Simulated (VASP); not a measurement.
**Mg3Sb2: stress against strain**

Mg3Sb2 (a-la2o3, P-3m1, 26.614 Å³/atom and stress up to 0.02 GPa in the relaxed cell, c along z) under a strain ε along c (axis z), the other axes held. PBE in VASP (plane waves, PAW), 480 eV, 8×8×4 Γ-centred mesh, Gaussian smearing 0.05 eV; ions are relaxed, or left where forces stay under 0.02 eV/Å, within the symmetry of each cell. Stress is positive for a compressed cell.

Here s stands for strain and y for stress zz.

| strain (%) | stress zz (GPa) |
|---|---|
| -3.00 | ? |
| -1.50 | 1.20 |
| -1.00 | 0.79 |
| -0.50 | 0.39 |
| 0.00 | -0.02 |
| 0.50 | -0.37 |
| 1.00 | -0.75 |
| 1.50 | -1.11 |

### Question
Using a straight line, estimate the missing y at s = -3.00 from the other rows, showing the fit.

### Answer
Means: s 0, y 0.019. About the means, the sum of products is -5.3850 and the sum of squares of s is 7.0000; the slope is their ratio. Least squares gives y = 0.019 - 0.7693·s. Residuals (row less fit): 0.027, 0.002, -0.014, -0.039, -0.004, 0.000, 0.025; standard error 0.025 (degrees of freedom: 5). The slope gives the elastic constant C33 = 76.9 ± 0.9 GPa (± standard error of the fit, which holds the terms cut off). At the withheld row, y = 0.019 - 0.7693 × (-3.0) = 2.327 GPa. The calculation gives 2.44 GPa, 0.113 GPa above the prediction (3.2 % of the range of y in the table). The row lies outside the fitted rows, so this is an extrapolation. From the scatter of the fitted rows alone, a prediction at this place has a standard error of 0.039 GPa, so the miss is 2.9 times that.

A polynomial of degree 2 through the 12 other runs of the series gives 2.47 there, so most of the miss is curvature that the fit leaves out. This level leaves no gap over 0.05 eV at strain -3.00 %. Spin-orbit coupling is left out, which can shift these values for the heavy elements here. Rows are the converged runs of the series near zero and its far end, less any whose ions stayed unrelaxed beside relaxed ones; series whose fitted rows scatter by over a few per cent of the range, as at a crossing or softening among them, aren't shown in this form. Most that stay on the fit to the last digits aren't either.
